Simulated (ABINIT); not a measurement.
# A self-consistent single point of a sheet of TiSe₂ (3 atoms in the cell) with ABINIT

Method of the run: PBE, PAW (JTH v2.0 PBE PAW) (plane waves; ABINIT).

This input was run:

```
# TiSe2, JTH v2.0 PBE PAW
pp_dirpath "./"
pseudos "Ti.GGA_PBE-JTH.xml, Se.GGA_PBE-JTH.xml"
acell 6.8332817920 6.8332829477 32.0120040149
rprim
         1.0000000000    0.0000000000    0.0000000000
        -0.5000000537    0.8660253728    0.0000000000
         0.0000000000    0.0000000000    1.0000000000
natom 3
ntypat 2
znucl 22 34
typat 1 2 2
xred
         0.0187840000    0.0023940000    0.4971430000
         0.3435160000    0.6496190000    0.5873420000
         0.6377010000    0.3479880000    0.4155150000
ecut 816 eV
pawecutdg 1633 eV
pawovlp -1
pawxcdev 0
occopt 7
tsmear 0.05 eV
nband 17
kptopt 1
ngkpt 6 6 1
nshiftk 1
shiftk 0 0 0
nstep 50
toldfe 1.0e-09
diemac 10
prtwf 0
prtden 0
```

Output (repeated stretches shortened):

```
 Symmetries : space group P1 (#  1); Bravais aP (primitive triclinic)

 -outvars: echo values of preprocessed input variables --------
            acell      6.8332817920E+00  6.8332829477E+00  3.2012004015E+01 Bohr
           diemac      1.00000000E+01
             ecut      2.99874495E+01 Hartree
              ixc     -101130
         kptrlatt        6    0    0      0    6    0      0    0    1
          kptrlen      4.09996908E+01
            natom           3
            nband          17
            ngfft          36      36     160
          ngfftdg          48      48     225
             nkpt          20
            nstep          50
             nsym           1
           ntypat           2
           occopt           7
        pawecutdg      6.00116484E+01 Hartree
          pawovlp     -1.0000000000E+00
         pawxcdev           0
            rprim      1.0000000000E+00  0.0000000000E+00  0.0000000000E+00
                      -5.0000005370E-01  8.6602537280E-01  0.0000000000E+00
                       0.0000000000E+00  0.0000000000E+00  1.0000000000E+00
          spgroup           1
           toldfe      1.00000000E-09 Hartree
           tsmear      1.83746627E-03 Hartree
            typat      1  2  2
           useylm           1
             xred      1.8784000000E-02  2.3940000000E-03  4.9714300000E-01
                       3.4351600000E-01  6.4961900000E-01  5.8734200000E-01
                       6.3770100000E-01  3.4798800000E-01  4.1551500000E-01
            znucl       22.00000   34.00000

== DATASET  1 ==================================================================

 Real(R)+Recip(G) space primitive vectors, cartesian coordinates (Bohr,Bohr^-1):
 R(1)=  6.8332818  0.0000000  0.0000000  G(1)=  0.1463426  0.0844909  0.0000000
 R(2)= -3.4166418  5.9177964  0.0000000  G(2)=  0.0000000  0.1689818  0.0000000
 R(3)=  0.0000000  0.0000000 32.0120040  G(3)=  0.0000000  0.0000000  0.0312383
 Unit cell volume ucvol=  1.2945005E+03 bohr^3
 Angles (23,13,12)=  9.00000000E+01  9.00000000E+01  1.20000004E+02 degrees

 Coarse grid specifications (used for wave-functions):

 getcut: wavevector=  0.0000  0.0000  0.0000  ngfft=  36  36 160
         ecut(hartree)=     29.987   => boxcut(ratio)=   2.02755

 Fine grid specifications (used for densities):

 getcut: wavevector=  0.0000  0.0000  0.0000  ngfft=  48  48 225
         ecut(hartree)=     60.012   => boxcut(ratio)=   2.00656

   2.10923524E+03                                ecore*ucvol(ha*bohr**3)

_setup2: Arith. and geom. avg. npw (full set) are   10155.194   10155.152

--- !BeginCycle
solver: {iscf: 17, nstep: 50, nline: 4, wfoptalg: 10, }
tolerances: {toldfe: 1.00E-09, }
...

     iter   Etot(hartree)      deltaE(h)  residm     nres2
 ETOT  1  -77.551789549038    -7.755E+01 1.143E+00 3.211E+01
 ETOT  2  -77.975519877208    -4.237E-01 1.737E-01 6.304E+01
 ETOT  3  -77.948198940841     2.732E-02 3.967E-02 1.334E+01
 ETOT  4  -77.925239675320     2.296E-02 3.046E-02 1.746E+00
 ETOT  5  -77.927624607887    -2.385E-03 6.093E-03 3.817E+00
 ETOT  6  -77.922805999237     4.819E-03 1.664E-03 3.323E-02
   [... 12 lines left out ...]
 ETOT 19  -77.923029663902    -9.903E-08 2.025E-06 8.985E-09
 ETOT 20  -77.923029679384    -1.548E-08 3.524E-07 2.187E-09
 ETOT 21  -77.923029682345    -2.961E-09 3.894E-07 7.659E-10
 ETOT 22  -77.923029683077    -7.317E-10 6.772E-08 3.599E-10
 ETOT 23  -77.923029683476    -3.992E-10 7.505E-08 1.845E-10

 At SCF step   23, etot is converged :
  for the second time, diff in etot=  3.992E-10 < toldfe=  1.000E-09

 Cartesian components of stress tensor (hartree/bohr^3)
  sigma(1 1)= -5.15705020E-06  sigma(3 2)= -1.66805975E-05
  sigma(2 2)= -1.98182017E-05  sigma(3 1)=  5.43899446E-05
  sigma(3 3)= -6.24919246E-05  sigma(2 1)= -2.45451517E-05

 ----iterations are completed or convergence reached----

 reduced coordinates (array xred) for    3 atoms
       0.018784000000      0.002394000000      0.497143000000
       0.343516000000      0.649619000000      0.587342000000
       0.637701000000      0.347988000000      0.415515000000
 cartesian forces (eV/Angstrom) at end:
    1     -0.28384877508488    -0.11747889368175     1.06674164922476
    2     -0.52316731685465     0.25794089498634     0.25009408320487
    3      0.80701609193953    -0.14046200130459    -1.31683573242963
 frms,max,avg= 6.7000453E-01 1.3168357E+00   1.370E-04 -1.074E-04  2.135E-04 e/A
 length scales=  6.833281792000  6.833282947700 32.012004014900 bohr
              =  3.616016984199  3.616017595770 16.940022925977 angstroms
 Fermi (or HOMO) energy (hartree) =  -0.09841   Average Vxc (hartree)=  -0.15231
 Eigenvalues (hartree) for nkpt=  20  k points:
 kpt#   1, nband= 17, wtk=  0.02778, kpt=  0.0000  0.0000  0.0000 (reduced coord)
  -2.22061   -1.34763   -1.34684   -1.34622   -0.60209   -0.55903   -0.26093   -0.19972
  -0.19207   -0.14074   -0.10157   -0.09926   -0.08093   -0.07458   -0.06181    0.02073
   0.03875
      occupation numbers for kpt#   1
   2.00000    2.00000    2.00000    2.00000    2.00000    2.00000    2.00000    2.00000
   2.00000    2.00000    1.98498    1.48535    0.00000    0.00000    0.00000    0.00000
   0.00000
 prteigrs : prtvol=0 or 1, do not print more k-points.

--- !EnergyTerms
comment             : Components of total free energy in Hartree
kinetic             :  1.45235846386068E+01
hartree             :  1.51788674595283E+02
xc                  : -1.58857609088890E+01
Ewald energy        :  8.73752392571703E+01
psp_core            :  1.62938158960097E+00
local_psp           : -3.23925271183189E+02
spherical_terms     :  6.57117281143753E+00
internal            : -7.79229791999798E+01
'-kT*entropy'       : -4.89841790123203E-05
total_energy        : -7.79230281841588E+01
total_energy_eV     : -2.12039343145274E+03
...

-Cartesian components of stress tensor (GPa)         [Pressure=  8.5779E-01 GPa]
- sigma(1 1)= -1.51725630E-01  sigma(3 2)= -4.90760041E-01
- sigma(2 2)= -5.83071526E-01  sigma(3 1)=  1.60020715E+00
- sigma(3 3)= -1.83857559E+00  sigma(2 1)= -7.22143173E-01

 Calculation completed.
```

The run converged in 23 iterations.

The starting cell was generated: these elements placed on a structure prototype, without a prior relaxation; it need not be a known phase or ordering of this composition. Its atoms were displaced at random. Spin polarisation is off, so a magnetic state, if there is one, cannot be reached. Forces in this geometry exceed 1 eV/Å.

Cost on one core of a shared machine: roughly 4 min.
